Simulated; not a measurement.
Functionals compared on O on the 1x1 (101) surface of tetragonal ZrO2 (a metastable polymorph) (cut with top plane O), one in a 2x1 cell, started at the site 'over Zr at depth 1.0 Å', in the program (plane waves, PAW). The structure was relaxed with PBE; the other rows are single points on it, each with its references at the same level. Cutoff 420 eV (500 eV for r2SCAN). The points keep PBE's geometry, so the relaxation of a polaron and the settling of charge on one site are left out. HSE06 used the coarser mesh 2x3x1.

Host crystal: tetragonal ZrO2, with a band gap (PBE, scalar-relativistic without spin-orbit coupling).

Set-up: 37 atoms, 7.6 Å thick at the start under the adsorbate (thin: gaps and levels are the slab's own); mesh 3x3x1; 0.01 eV smearing; dipole correction on; 16 atoms held, the rest relaxed; symmetry of the start imposed; spin-polarised, ending with about 2.0 μB a cell; orders that need a larger cell were not tried, no spin-orbit, no U, no dispersion correction. It is one chosen start, not shown to be the lowest state of the adsorbate. These notes are the PBE run's. RPBE: The program's check for a lower electronic state was not made. r2SCAN: The program's check for a lower electronic state was not made. HSE06: The program's check for a lower electronic state was not made. Adsorption energies are against ½ O2(g). A negative adsorption energy means that the adsorbate is more stable on the surface than in its reference.

| functional | adsorption energy (eV) | magnetic moment of the cell (μB) |
|---|---|---|
| PBE | 1.65 | 2.00 |
| RPBE | 1.73 | 2.00 |
| r2SCAN | 1.62 | 2.00 |
| HSE06 | 2.01 | 2.00 |

The program is a quantum-chemistry and plane-wave code.
